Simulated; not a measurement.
H on the unreconstructed (110) surface of CoAl (top plane Al + Co), one in a 2x2 cell, started at the site 'bridge Co-Co (span 2.9 Å)'

Level of theory: PBE (plane waves to 420 eV, PAW).

Slab: 33 atoms, 6.2 Å thick at the start under the adsorbate (thin: gaps and levels are the slab's own); k 5x4x1, smearing 0.1 eV, dipole-corrected; 16 atoms held, the rest relaxed; held to the start's symmetry, so lower structures may exist; no spin, no spin-orbit, no U, no dispersion correction.

| Item | Value |
|---|---|
| adsorption energy against ½ H2(g) | -0.73 eV |
| work function of the top face | 4.84 eV |
| change of the work function | -0.006 eV |
| shift of the top vacuum level against the same slab when clean | -0.006 eV |
| energy released by relaxation | 0.042 eV |
| height of the binding atom over the top host atoms | 0.945 Å |
| nearest host atoms of the binding atom | Co at 1.69 Å, Co at 1.69 Å, Al at 2.25 Å |
| host atoms bonded to the adsorbate at the end | 2 Co |
| largest move of a host atom | 0.08 Å |
| cost | around 9 core-minutes (rough) |

More negative is more strongly bound.
